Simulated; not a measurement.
Consider Au in the fcc (Cu type) structure (space group Fm-3m, No. 225; a = 4.158 Å; relaxed with 0.1 eV smearing). Axes: x, y, z lie along the cube axes.

Calculations: unnamed code, PBE, PAW, cutoff 420 eV, spin-orbit coupling left out.

Strains are applied to the cell and any free atomic positions relax; under biaxial strain the out-of-plane vector relaxes too.

One change was made to it. Results:

```csv
quantity,base,after
shortest interatomic distance,5.556 bohr,5.540 bohr
"pressure (mean of the normal stresses, compression positive)",0.0 GPa,-0.3 GPa
```

Q: Which change produced these results?
A. biaxial strain −0.83 %, plane normal [111], relaxed out of plane
B. biaxial strain +0.42 %, plane normal [111], relaxed out of plane
C. biaxial strain +2.50 %, plane normal [111], relaxed out of plane
D. biaxial strain −1.25 %, plane normal [111], relaxed out of plane
E. biaxial strain −1.67 %, plane normal [111], relaxed out of plane

A: B, biaxial strain +0.42 %, plane normal [111], relaxed out of plane. For comparison, the pressure in the other runs: biaxial strain +2.50 %, plane normal [111], relaxed out of plane gives -1.5 GPa; biaxial strain −0.83 %, plane normal [111], relaxed out of plane gives 0.6 GPa; biaxial strain −1.25 %, plane normal [111], relaxed out of plane gives 1.1 GPa; biaxial strain −1.67 %, plane normal [111], relaxed out of plane gives 1.6 GPa.

Whether these cells are dynamically stable was not tested.
